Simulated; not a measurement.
Band-edge transport in semiconductors and insulators: MgSe (F-43m) under several functionals (unnamed code without spin-orbit coupling). The PBE cell:

```
MgSe
1.0
    0.00000     2.99750     2.99750
    2.99750     0.00000     2.99750
    2.99750     2.99750     0.00000
Mg Se
1 1
Cartesian
  0.00000   0.00000   0.00000
  1.49875   1.49875   1.49875
```

| Functional | cell relaxed with | volume (Å³/atom) | band gap | electron conductivity mass | hole conductivity mass | Seebeck coefficient, n-type 1e19 cm⁻³ |
|---|---|---|---|---|---|---|
| PBE | PBE | 26.93 | 2.55 eV | 0.20 mₑ | 1.33 mₑ | -114 μV/K |
| PBEsol | PBEsol | 26.16 | 2.52 eV | 0.194 mₑ | 1.27 mₑ | -111 μV/K |
| r2SCAN | PBEsol | 26.16 | 3.36 eV | 0.22 mₑ | 1.31 mₑ | -124 μV/K |

For the band gap, PBE gives 2.55 eV and r2SCAN 3.36 eV: PBE lies 24 % below.

Masses are for dilute carriers at 300 K, harmonic means over directions unless an axis is named. Seebeck coefficients are for the stated density at 300 K, with one relaxation time for all states and whether or not that doping can be reached. Spin-orbit coupling is left out; without it hole values are far off for these elements.

MgSe (F-43m) is not the form stable at room temperature and pressure; it is a metastable, high-pressure, high- or low-temperature or hypothetical form.
